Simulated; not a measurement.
Related cells compared by their work function (top / bottom face where they differ).

Cell A: a slab of Ag (fcc, Fm-3m) cut along (111), 4 atoms, hexagonal cell of 2.93 Å (7.5 Å²), symmetry P-3m1 within 0.02 Å, 7.1 Å thick under 16 Å of vacuum, in-plane vectors held at the crystal's; planes from bottom to top: Ag × 4; all atoms within 0.5 Å of the crystal's sites, in a cell too small to show a reconstruction; spin state with PBE: run without spin, k-point mesh 18×18×1.
```
Ag
1.0
    2.93342     0.00000     0.00000
    1.46671     2.54042     0.00000
    0.00000     0.00000    23.18539
Ag
4
Direct
  0.66667   0.66667   0.34617
  0.00000   0.00000   0.44893
  0.33333   0.33333   0.55107
  0.66667   0.66667   0.65383
```

Cell B: a slab of Ag (fcc, Fm-3m) cut along (111), 9 atoms, hexagonal cell of 2.93 Å (7.5 Å²), symmetry P-3m1 within 0.02 Å, 19.1 Å thick under 16 Å of vacuum, in-plane vectors held at the crystal's; planes from bottom to top: Ag × 9; all atoms within 0.5 Å of the crystal's sites, in a cell too small to show a reconstruction; spin state with PBE: run without spin, k-point mesh 18×18×1.
```xyz
9
Lattice="2.9334 0.0000 0.0000 1.4667 2.5404 0.0000 0.0000 0.0000 35.1610" Properties=species:S:1:pos:R:3 pbc="T T T"
Ag     2.9334     1.6936     8.0374
Ag     4.4001     2.5404    10.4200
Ag     1.4667     0.8468    12.7980
Ag     2.9334     1.6936    15.1890
Ag     0.0000     0.0000    17.5805
Ag     1.4667     0.8468    19.9720
Ag     2.9334     1.6936    22.3630
Ag     2.9334     0.0000    24.7410
Ag     1.4667     0.8468    27.1236
```

Cell C: a slab of Ag (fcc, Fm-3m) cut along (111), 17 atoms, hexagonal cell of 2.93 Å (7.5 Å²), symmetry P-3m1 within 0.02 Å, 38.3 Å thick under 16 Å of vacuum, in-plane vectors held at the crystal's; planes from bottom to top: Ag × 17; all atoms within 0.5 Å of the crystal's sites, in a cell too small to show a reconstruction; spin state with PBE: run without spin, k-point mesh 18×18×1.
```yaml
crystal:
  lattice:
    - [2.93342, 0.00000, 0.00000]
    - [1.46671, 2.54042, 0.00000]
    - [0.00000, 0.00000, 54.32206]
  atoms:
    - { symbol: Ag, position: [0.66667, 0.66667, 0.14788] }
    - { symbol: Ag, position: [0.00000, 0.00000, 0.19177] }
    - { symbol: Ag, position: [0.33333, 0.33333, 0.23558] }
    - { symbol: Ag, position: [0.66667, 0.66667, 0.27959] }
    - { symbol: Ag, position: [0.00000, 0.00000, 0.32368] }
    - { symbol: Ag, position: [0.33333, 0.33333, 0.36774] }
    - { symbol: Ag, position: [0.66667, 0.66667, 0.41183] }
    - { symbol: Ag, position: [0.00000, 0.00000, 0.45592] }
    - { symbol: Ag, position: [0.33333, 0.33333, 0.50000] }
    - { symbol: Ag, position: [0.66667, 0.66667, 0.54408] }
    - { symbol: Ag, position: [0.00000, 0.00000, 0.58817] }
    - { symbol: Ag, position: [0.33333, 0.33333, 0.63226] }
    - { symbol: Ag, position: [0.66667, 0.66667, 0.67632] }
    - { symbol: Ag, position: [0.00000, 0.00000, 0.72041] }
    - { symbol: Ag, position: [0.33333, 0.33333, 0.76442] }
    - { symbol: Ag, position: [0.66667, 0.66667, 0.80823] }
    - { symbol: Ag, position: [0.00000, 0.00000, 0.85212] }
```

All numbers come from an electronic-structure code, plane waves with PAW, its PAW set soft_1, cutoff 420 eV, 500 eV for r2SCAN. The structures are at rest with PBE, within the held lattices; other levels are single points on them. Neutral cells; Fermi-Dirac smearing of at most 0.10 eV in the solids, energies taken to zero width. The lattices are those relaxed with PBE, so at other levels the solids can be strained, which adds to the spread. Cells are local rest points, mostly with their start's symmetry. Values are for these cell sizes. The runs are scalar-relativistic, without spin-orbit coupling. A dispersion term ran beside these levels; it doesn't touch the electrons. Vacuum level less Fermi level; the slabs are metallic.

### Question
Predict the work function (top / bottom face where they differ) (eV) of each cell with PBE.

### Answer
| system | PBE |
|---|---|
| A | 4.48 |
| B | 4.41 |
| C | 4.42 |

With PBE the value is highest for A, the thinnest slab; B and C agree to about 0.01 eV, too close to rank.

### Question
And at the other levels?

### Answer
| system | r2SCAN |
|---|---|
| A | 4.44 |
| B | 4.36 |
| C | 4.37 |

With r2SCAN, too, the value is highest for A, and B and C are too close to rank.
